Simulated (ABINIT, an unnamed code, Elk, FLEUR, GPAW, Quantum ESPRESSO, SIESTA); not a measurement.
Fe (Im-3m, 1 atom in the cell) computed with different codes at matched settings

Self-consistent single point, at a second geometry (lattice scaled by 0.98). First geometry:

```
Fe
1.0
   -1.41320     1.41320     1.41320
    1.41320    -1.41320     1.41320
    1.41320     1.41320    -1.41320
Fe
1
Direct
  0.00000   0.00000   0.00000
```
Moments meant for the start (each program seeds them in its own way; μB, in the order of the atoms Fe): 4.0.

Shared settings, as the unnamed code writes them: kpoints.mp_grid.grid = 16 16 16; scf.occupations.method = fermi_dirac; scf.occupations.width = 0.1 eV. Potentials and cutoffs stand in the table.

```tsv
code	model	ΔF from the first geometry (meV/atom)	pressure (GPa)	size of the net moment (μB/atom)	cutoff
Quantum ESPRESSO	PBE, PSlibrary PAW (PBE) pseudopotentials	33.0	15.00	2.04	55 Ry
GPAW	PBE, GPAW PAW datasets PBE (gpaw-data 1.0.1)	42.6	17.11	2.04	800 eV
FLEUR	PBE, all-electron FLAPW (FLEUR), scalar-relativistic valence	30.5	–	2.04	Kmax 4 1/bohr
Elk	PBE, all-electron FP-LAPW, Elk's shipped species files, APW+lo basis with extra local orbitals	25.9	–	2.02	rgkmax 7.5
unnamed code	PBE, default PAW files	31.3	14.72	2.04	420 eV
SIESTA	GGA PBE, numerical atomic orbitals DZP, PseudoDojo PBE standard norm-conserving potentials (rewritten from UPF to PSML)	23.3	13.40	2.13	grid 400 Ry
ABINIT	PBE, norm-conserving pseudopotentials (PseudoDojo nc-sr-05 PBE standard)	39.4	16.47	2.13	45 Ha
```

For GPAW (by 0.7 GPa) the energy change implies a higher mean pressure, against the two pressures, than for the other programs: a sign of finite-basis (Pulay) stress.

A dash marks a value that a program does not give, or that is left out as unsure.

On the unnamed code's run: with one magnetic atom in the cell only a parallel order is possible.

The spread over the programs that give each value: ΔF from the first geometry within 19.3 meV/atom; pressure within 3.71 GPa; size of the net moment within 0.11 μB/atom.

SIESTA uses small atom-centred bases, whose incompleteness enters pressures, forces and empty levels differently from a plane-wave cutoff. FLEUR and Elk treat all electrons, but the usual bases taken here (sphere radii, linearisation, local orbitals, empty states) were not tested for convergence, so the values are no reference for the others. The unnamed code's pressure is given at a fixed set of plane waves, as the other plane-wave codes print theirs; with its correction for the finite basis it is 14.84 GPa. In the pressure, GPAW (by 1.38), the unnamed code (by 1.01) and SIESTA (by 2.33) lie more than 1 GPa from the median of the plane-wave programs.

The starting cell comes from a database of computed structures (which also holds hypothetical and non-ambient phases and stackings), without a prior relaxation at this level. Its lattice was rescaled by a random factor within 2.5 % of one. For this run, on top of that: lattice scaled by 0.98.

Keys are those of the unnamed code.
